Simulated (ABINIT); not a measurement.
Worked example: self-consistent single point of Pt (Fm-3m, 1 atom in the cell) in ABINIT.

Level of theory: PBEsol, norm-conserving pseudopotentials (PseudoDojo nc-sr-04 PBEsol standard) (plane waves; ABINIT).

```xyz
1
Lattice="0.0000 1.9541 1.9541 1.9541 0.0000 1.9541 1.9541 1.9541 0.0000" Properties=species:S:1:pos:R:3 pbc="T T T"
Pt     0.0000     0.0000     0.0000
```

Reference input (self-consistent single point, DFT, PBEsol, plane waves, norm-conserving pseudopotentials (PseudoDojo nc-sr-04 PBEsol standard)): pseudos = [Pt.upf]; ecut = 42 Ha; occopt = 7; tsmear = 0.1 eV; ngkpt = 8 8 8; nshiftk = 1; shiftk = 0 0 0; potentials = PseudoDojo nc-sr-04 PBEsol standard; nband = 14; kptopt = 1; nstep = 100; tolvrs = 1e-12. This run's input differs from it in these lines:

```diff
@@ -17,6 +17,6 @@
 occopt 7
-tsmear 0.1 eV
+tsmear 0.05 eV
 nband 14
 kptopt 1
-ngkpt 8 8 8
+ngkpt 7 7 7
 nshiftk 1
```

The program printed (abridged):

```
--- !BeginCycle
solver: {iscf: 7, nstep: 100, nline: 4, wfoptalg: 0, }
tolerances: {tolvrs: 1.00E-12, }
...

     iter   Etot(hartree)      deltaE(h)  residm     vres2
 ETOT  1  -130.50293701331    -1.305E+02 2.007E-01 8.940E+01
 ETOT  2  -130.54414508687    -4.121E-02 9.430E-03 5.243E+01
 ETOT  3  -130.55506659865    -1.092E-02 8.654E-04 2.650E-02
 ETOT  4  -130.55507351676    -6.918E-06 3.039E-04 3.613E-04
 ETOT  5  -130.55507355822    -4.146E-08 1.226E-04 6.299E-06
 ETOT  6  -130.55507355931    -1.088E-09 1.018E-04 6.540E-09
 ETOT  7  -130.55507355931     2.700E-12 8.028E-05 8.102E-12
 ETOT  8  -130.55507355931     2.103E-12 6.613E-05 9.587E-14
 At SCF step    8       vres2   =  9.59E-14 < tolvrs=  1.00E-12 =>converged.

 Cartesian components of stress tensor (hartree/bohr^3)
  sigma(1 1)= -1.12086930E-04  sigma(3 2)=  0.00000000E+00
  sigma(2 2)= -1.12086930E-04  sigma(3 1)=  0.00000000E+00
  sigma(3 3)= -1.12086930E-04  sigma(2 1)=  0.00000000E+00

 ----iterations are completed or convergence reached----

 reduced coordinates (array xred) for    1 atoms
       0.000000000000      0.000000000000      0.000000000000
 cartesian forces (eV/Angstrom) at end:
    1     -0.00000000000000    -0.00000000000000    -0.00000000000000
 frms,max,avg= 0.0000000E+00 0.0000000E+00   0.000E+00  0.000E+00  0.000E+00 e/A
 length scales=  5.222339415900  5.222339415900  5.222339415900 bohr
              =  2.763542994415  2.763542994415  2.763542994415 angstroms
   [... lines left out ...]
 Fermi (or HOMO) energy (hartree) =   0.61401   Average Vxc (hartree)=  -0.54468
 Fermi (or HOMO) energy (eV) =  16.70793   Average Vxc (eV)= -14.82143
   [... lines left out ...]
total_energy        : -1.30555073559306E+02
total_energy_eV     : -3.55258422149282E+03
band_energy         : -9.27715664050329E+00
...

-Cartesian components of stress tensor (GPa)         [Pressure=  3.2977E+00 GPa]
- sigma(1 1)= -3.29771079E+00  sigma(3 2)=  0.00000000E+00
- sigma(2 2)= -3.29771079E+00  sigma(3 1)=  0.00000000E+00
- sigma(3 3)= -3.29771079E+00  sigma(2 1)=  0.00000000E+00

 Calculation completed.
```

The run converged in 8 iterations. Against the reference run the free energy rises by 36.2 meV/atom and the pressure goes from 1.03 to 3.30 GPa.

The starting cell has typed, rounded lattice constants, without a prior relaxation at this level. Its lattice was rescaled by up to half a per cent. Spin polarisation is off. The cell is the same in both runs, so the shift in pressure comes from the k-mesh and smearing alone. These meshes are too coarse for a converged pressure at such narrow smearing, and the 3.30 GPa doesn't tell how far the cell is from its equilibrium volume.
